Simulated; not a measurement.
Terminations of the (100) surface of silicon (Si plane on top), measured from the surface '2x1 monohydride'. Atoms come from or go to: As: rhombohedral As, Ge: germanium, H: ½ H2(g), I: ½ I2(g), S: ⅛ S8(g), Si: silicon, Te: trigonal Te. ΔE is the energy of forming the row's surface from that one (negative: more stable at these reservoirs); the vacuum level's shift is aligned on the shared bottom. No zero-point or thermal terms. These are constructed structures in small cells; real faces may alloy, dewet or reconstruct in larger ones, and not all known structures of the face are among them. Slabs of about 11 Å, Fermi-Dirac smearing of 0.025 eV. Bottom of the slabs: dihydride, held. Relaxed from the named starts with such symmetry as they have, on meshes of like density; energies extrapolated to zero smearing; spin only where a row says so; no spin-orbit coupling, no U. Brackets mark spin-polarised runs, whose order is one that fits the cell. Where a second, spin-polarised start was run, the lower counts. A dash marks a value that is undefined for that row (no clear gap, or no work function of a gapped slab) or was not read reliably on its mesh.

The numbers are results of PBE (plane waves to 420 eV, PAW), not measurements.

```json
[
 {"surface": "2x1 dimers with I on every atom", "atoms added per 1x1": "-1 H, +1 I", "ΔE per 1x1 (eV)": "-0.57", "slab gap (eV)": "–", "shift of the vacuum level (eV)": "0.42", "work function (eV)": "–"},
 {"surface": "p(2x2) alternately buckled dimers", "atoms added per 1x1": "-1 H", "ΔE per 1x1 (eV)": "[?]", "slab gap (eV)": "0.26", "shift of the vacuum level (eV)": "0.30", "work function (eV)": "–"},
 {"surface": "top plane replaced by As dimers, 2x1", "atoms added per 1x1": "+1 As, -1 H, -1 Si", "ΔE per 1x1 (eV)": "[?]", "slab gap (eV)": "–", "shift of the vacuum level (eV)": "0.50", "work function (eV)": "–"},
 {"surface": "top plane replaced by bridging Te, 1x1 [spin start, no net moment]", "atoms added per 1x1": "-1 H, -1 Si, +1 Te", "ΔE per 1x1 (eV)": "[?]", "slab gap (eV)": "–", "shift of the vacuum level (eV)": "0.11", "work function (eV)": "–"},
 {"surface": "top plane replaced by bridging S, 1x1 [spin start, no net moment]", "atoms added per 1x1": "-1 H, +1 S, -1 Si", "ΔE per 1x1 (eV)": "-0.62", "slab gap (eV)": "–", "shift of the vacuum level (eV)": "1.23", "work function (eV)": "–"},
 {"surface": "top plane replaced by Ge dimers, 2x1", "atoms added per 1x1": "+1 Ge, -1 H, -1 Si", "ΔE per 1x1 (eV)": "[?]", "slab gap (eV)": "–", "shift of the vacuum level (eV)": "0.16", "work function (eV)": "–"},
 {"surface": "p(2x1) buckled dimers", "atoms added per 1x1": "-1 H", "ΔE per 1x1 (eV)": "0.97", "slab gap (eV)": "–", "shift of the vacuum level (eV)": "0.37", "work function (eV)": "–"},
 {"surface": "relaxed from the ideal bulk-terminated 1x1 [spin start, no net moment]", "atoms added per 1x1": "-1 H", "ΔE per 1x1 (eV)": "1.79", "slab gap (eV)": "–", "shift of the vacuum level (eV)": "0.77", "work function (eV)": "5.36"}
]
```

Problem. What belongs in the gaps?

Solution. 
- p(2x2) alternately buckled dimers, ΔE per 1x1 (eV): 0.93
- top plane replaced by As dimers, 2x1, ΔE per 1x1 (eV): -0.12
- top plane replaced by bridging Te, 1x1 [spin start, no net moment], ΔE per 1x1 (eV): -0.13
- top plane replaced by Ge dimers, 2x1, ΔE per 1x1 (eV): 0.75
